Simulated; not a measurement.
Consider V₃Si in the A15 (Cr3Si type) structure (space group Pm-3n, No. 223; a = 4.6499 Å).

Structures relaxed with DFT with PBEsol, PAW potentials and a 420 eV plane-wave cutoff, spin-orbit coupling left out, earlier PAW set.

Base:

Simulated powder pattern, Co Kα, λ = 1.79026 Å (kinematic, ideal powder, no thermal factors, no anomalous dispersion; the 10 strongest lines at most, above 2 %, up to 2θ = 90°):

```tsv
2θ (°)	I/Imax (%)	hkl
31.60	9.0	(110)
45.29	22	(200)
50.99	100	(210)
56.27	45	(211)
83.65	10	(222)
87.91	19	(320)
```

Perturbation: a hydrostatic pressure of 45 GPa.

Question: Predict the new powder pattern.

Answer: 
Simulated powder pattern, Co Kα, λ = 1.79026 Å (kinematic, ideal powder, no thermal factors, no anomalous dispersion; the 10 strongest lines at most, above 2 %, up to 2θ = 90°):

```json
[
 {"2θ (°)": "33.36", "I/Imax (%)": "9.4", "hkl": "(110)"},
 {"2θ (°)": "47.90", "I/Imax (%)": "22", "hkl": "(200)"},
 {"2θ (°)": "53.98", "I/Imax (%)": "100", "hkl": "(210)"},
 {"2θ (°)": "59.62", "I/Imax (%)": "45", "hkl": "(211)"},
 {"2θ (°)": "89.34", "I/Imax (%)": "11", "hkl": "(222)"}
]
```

The indices refer to the base's conventional cell; one index is shown for lines that coincide.

Load acts through the strain it causes; cell and atoms are relaxed under it. Stability against distortions was not tested. No other phases were tried under pressure. Starting moments died away, wholly or in part, for the base; another magnetic solution may exist. The final runs are not spin-polarised.
